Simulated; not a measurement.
Step 3 of the relaxation of Cl interstitial in fcc Pt, charge 0: positions (Å) and forces (eV/Å). Calculation: PBE, PAW (plane waves to 420 eV). 6×6×6 shifted k-points, no spin polarisation. The relaxation began from host sites. No random moves were made, so the site's symmetry is held. Other starts of this defect can end lower.

```
33
Lattice="7.9400 0.0000 0.0000 0.0000 7.9400 0.0000 0.0000 0.0000 7.9400" Properties=species:S:1:pos:R:3:forces:R:3 pbc="T T T"
Pt     0.0000     0.0000    -0.2441    0.0000    0.0000   -0.7030
Pt     0.0000     2.2291     1.9850    0.0000    0.7030    0.0000
Pt     2.2291     0.0000     1.9850    0.7030    0.0000    0.0000
Pt     2.0030     2.0030    -0.0180   -0.1496   -0.1496    0.1496
Pt     0.0000     0.0000     4.2141    0.0000    0.0000    0.7030
Pt     0.0000     2.0633     5.9550    0.0000   -0.1074    0.0000
Pt     2.0633     0.0000     5.9550   -0.1074    0.0000    0.0000
Pt     2.0030     2.0030     3.9880   -0.1496   -0.1496   -0.1496
Pt     0.0000     3.9700    -0.0783    0.0000    0.0000    0.1074
Pt     0.0000     5.7109     1.9850    0.0000   -0.7030    0.0000
Pt     2.0633     3.9700     1.9850   -0.1074    0.0000    0.0000
Pt     2.0030     5.9370    -0.0180   -0.1496    0.1496    0.1496
Pt     0.0000     3.9700     4.0483    0.0000    0.0000   -0.1074
Pt     0.0000     5.8767     5.9550    0.0000    0.1074    0.0000
Pt     2.0081     3.9700     5.9550    0.2277    0.0000    0.0000
Pt     2.0030     5.9370     3.9880   -0.1496    0.1496   -0.1496
Pt     3.9700     0.0000    -0.0783    0.0000    0.0000    0.1074
Pt     3.9700     2.0633     1.9850    0.0000   -0.1074    0.0000
Pt     5.7109     0.0000     1.9850   -0.7030    0.0000    0.0000
Pt     5.9370     2.0030    -0.0180    0.1496   -0.1496    0.1496
Pt     3.9700     0.0000     4.0483    0.0000    0.0000   -0.1074
Pt     3.9700     2.0081     5.9550    0.0000    0.2277    0.0000
Pt     5.8767     0.0000     5.9550    0.1074    0.0000    0.0000
Pt     5.9370     2.0030     3.9880    0.1496   -0.1496   -0.1496
Pt     3.9700     3.9700    -0.0231    0.0000    0.0000   -0.2277
Pt     3.9700     5.8767     1.9850    0.0000    0.1074    0.0000
Pt     5.8767     3.9700     1.9850    0.1074    0.0000    0.0000
Pt     5.9370     5.9370    -0.0180    0.1496    0.1496    0.1496
Pt     3.9700     3.9700     3.9931    0.0000    0.0000    0.2277
Pt     3.9700     5.9319     5.9550    0.0000   -0.2277    0.0000
Pt     5.9319     3.9700     5.9550   -0.2277    0.0000    0.0000
Pt     5.9370     5.9370     3.9880    0.1496    0.1496   -0.1496
Cl     0.0000     0.0000     1.9850    0.0000    0.0000    0.0000
```

The cell's energy here lies 0.20 eV above the relaxed end, reached after 6 steps.
